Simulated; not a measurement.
The parent structure is HfO2 in the fluorite structure (space group Fm-3m, No. 225; a = 5.098 Å). Axes: x, y, z lie along the cube axes.

All numbers come from PBE, no SOC.

Strains are applied to the cell and any free atomic positions relax; under biaxial strain the out-of-plane vector relaxes too; under stress the whole cell relaxes.

One change was made to it. Results:

```
quantity                          base    after
-----------------------------  -------  -------
shortest interatomic distance  2.207 Å  2.231 Å
band gap                       3.75 eV  3.46 eV
```

Name the change that was made.
A. isotropic strain +4.12 %
B. biaxial strain +0.34 %, plane normal [001], relaxed out of plane
C. tensor shear ε_yz = −1.15 %
D. uniaxial stress, 2 GPa tension along x
E. uniaxial strain ε_zz = +3.12 %

E, uniaxial strain ε_zz = +3.12 %. For comparison, the shortest interatomic distance in the other runs: biaxial strain +0.34 %, plane normal [001], relaxed out of plane gives 2.211 Å; tensor shear ε_yz = −1.15 % gives 2.195 Å; uniaxial stress, 2 GPa tension along x gives 2.209 Å; isotropic strain +4.12 % gives 2.298 Å.

With Hf present, leaving out spin-orbit coupling can change the band edges. Stability under load was not tested beyond the relaxation. This is not the structure that HfO2 has at room temperature and ambient pressure.
